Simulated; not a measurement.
Partial pair distribution functions of a relaxed model of amorphous indium oxide (In₃₀O₄₅), broadened by 0.06 Å; density 6.71 g/cm³. Level of theory: PBE, scalar-relativistic without spin-orbit coupling (plane waves to 420 eV, PAW).

A CHGNet melt-quench gave the starting glass, which DFT then relaxed. O atoms were pushed apart under 1.9 Å during the dynamics, to hinder bonds among them. The hot cell started wider than the set density and was brought back towards it in steps. It is the lowest in DFT energy of 8 quenches. It is a model cell: composition and starting density were chosen by hand, and all elements were melted together. No dispersion term was used. Its density started from a set value of 6.70 and ended at 6.71 g/cm³. The simulated quench (nominally 53 K/ps over its main leg) is rapid and tends to freeze in more defects than a deposited or slowly cooled glass has. One small periodic cell is one sample of the glass; other quenches scatter about these values. Volume and shape were free in the relaxation.

```tsv
r (Å)	g In-O	g In-In	g O-O
1.90	0.01	0.00	0.00
2.00	0.81	0.00	0.00
2.10	5.70	0.00	0.00
2.20	7.94	0.00	0.00
2.30	4.57	0.00	0.00
2.40	1.60	0.00	0.00
2.50	0.64	0.00	0.02
2.60	0.19	0.00	0.35
2.70	0.09	0.00	1.60
2.80	0.03	0.00	2.81
2.90	0.12	0.03	2.60
3.00	0.15	0.37	2.08
3.10	0.11	1.07	1.93
3.20	0.23	1.66	2.11
3.30	0.34	2.25	1.68
3.40	0.18	3.58	1.55
3.50	0.26	3.15	1.19
3.60	0.66	2.50	0.96
3.70	0.91	2.31	0.89
3.80	1.00	1.73	0.59
3.90	1.08	1.59	0.55
4.00	1.03	1.64	0.70
4.10	0.97	1.30	0.95
4.20	1.20	0.81	1.01
4.30	1.20	0.59	0.93
4.40	1.24	0.31	0.83
4.50	1.32	0.21	0.85
4.60	1.37	0.26	0.73
4.70	1.38	0.31	0.42
4.80	1.33	0.36	0.40
```

Within 2.74 Å each In has 5.83 O neighbours on average.
